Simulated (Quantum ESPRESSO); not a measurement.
## Rutile CoF2

The numbers are results of PBE (Quantum ESPRESSO, plane waves, norm-conserving pseudopotentials), not measurements.

Settings: plane-wave cutoff 1306 eV, magnetic order afm, spin-polarised with opposed moments.

Cell (relaxed at this level):

```yaml
crystal:
  lattice:
    - [4.72719, 0.00000, 0.00000]
    - [0.00000, 4.72719, 0.00000]
    - [0.00000, 0.00000, 3.20918]
  atoms:
    - { symbol: Co, position: [0.00000, 0.00000, 0.00000] }
    - { symbol: Co, position: [0.50000, 0.50000, 0.50000] }
    - { symbol: F, position: [0.30328, 0.30328, 0.00000] }
    - { symbol: F, position: [0.69672, 0.69672, 0.00000] }
    - { symbol: F, position: [0.19672, 0.80328, 0.50000] }
    - { symbol: F, position: [0.80328, 0.19672, 0.50000] }
```

| Quantity | Value |
|---|---|
| equilibrium volume per atom | 11.95 Å³/atom |

Note: SCF correction compared to forces is large; eigenvalues not converged; the magnetic order was assumed, not searched for or taken from measurement.
